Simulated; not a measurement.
Consider Ge₂Sb₂Te₅ (space group P-3m1, No. 164; a = 4.294 Å, c = 17.636 Å), with layers stacked Te-Sb-Te-Ge-Te-Ge-Te-Sb-Te. Axes: x lies along a and z along c of the hexagonal cell.

Level of theory: DFT with PBE, PAW potentials and a 420 eV plane-wave cutoff, no spin-orbit coupling, no dispersion correction, earlier PAW set.

For the base:

| Property | Value |
|---|---|
| Smallest direct gap | 0.58 eV |

Modification: compressive biaxial strain of 0.89 % in the plane normal to [001], as in epitaxy on a mismatched substrate; the out-of-plane cell vector and the atoms relax.

What does the calculation give for the out-of-plane strain after the change?

The out-of-plane strain comes out as +1.06 %.

What does the calculation give for the smallest direct gap after the change?

The smallest direct gap grows by 0.046 eV to 0.62 eV.

PBE without a dispersion correction describes the weak binding between the Te-terminated blocks poorly, so the out-of-plane response is less certain than in a crystal without such gaps. With Sb and Te present, leaving out spin-orbit coupling can change the band edges. Whether these cells are dynamically stable was not tested.
